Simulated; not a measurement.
Consider the following.

End structure of the (100) surface of silicon (in the relaxation like top atoms buckled by 0.5 Å), 1 pair of surface atoms bonded, B on one of 2 atoms under the surface, H on every dangling bond (bottom of the slab: built like the top, H on every dangling bond, free):

```yaml
crystal:
  lattice:
    - [7.73575, 0.00000, 0.00000]
    - [0.00000, 3.86787, 0.00000]
    - [0.00000, 0.00000, 31.50000]
  atoms:
    - { symbol: Si, position: [0.34351, 0.00000, 0.30905] }
    - { symbol: Si, position: [0.65585, 0.00000, 0.30895] }
    - { symbol: Si, position: [0.26310, 0.50000, 0.34772] }
    - { symbol: Si, position: [0.73667, 0.50000, 0.34755] }
    - { symbol: Si, position: [0.50022, 0.50000, 0.39479] }
    - { symbol: Si, position: [0.99958, 0.50000, 0.38773] }
    - { symbol: Si, position: [0.49983, 0.00000, 0.43689] }
    - { symbol: Si, position: [0.00037, 0.00000, 0.43278] }
    - { symbol: Si, position: [0.75000, 0.00000, 0.47829] }
    - { symbol: Si, position: [0.25000, 0.00000, 0.47829] }
    - { symbol: Si, position: [0.75000, 0.50000, 0.52171] }
    - { symbol: Si, position: [0.25000, 0.50000, 0.52171] }
    - { symbol: Si, position: [0.00161, 0.50000, 0.56729] }
    - { symbol: Si, position: [0.49876, 0.50000, 0.56243] }
    - { symbol: Si, position: [0.02536, 0.00000, 0.61380] }
    - { symbol: Si, position: [0.48518, 0.00000, 0.60538] }
    - { symbol: B, position: [0.26765, 0.00000, 0.64274] }
    - { symbol: Si, position: [0.73802, 0.00000, 0.64884] }
    - { symbol: Si, position: [0.31867, 0.50000, 0.67267] }
    - { symbol: Si, position: [0.63379, 0.50000, 0.68504] }
    - { symbol: H, position: [0.27449, 0.00000, 0.26445] }
    - { symbol: H, position: [0.72438, 0.00000, 0.26429] }
    - { symbol: H, position: [0.22942, 0.50000, 0.71527] }
    - { symbol: H, position: [0.68351, 0.50000, 0.73121] }
```

Set-up: 24 atoms, 15.2 Å thick at the start with caps and adatoms; mesh 4x7x1; 0.025 eV smearing; dipole correction on; 4 atoms held, the rest relaxed; start symmetry kept, larger cells not searched; spin-polarised, no spin-orbit, no U. The slab shows no gap on its mesh. The starting moment vanished. It is one candidate, not shown to be the stable structure of the face.

Q: What is the computed work function of the top face (PBE)?

A: 5.49 eV
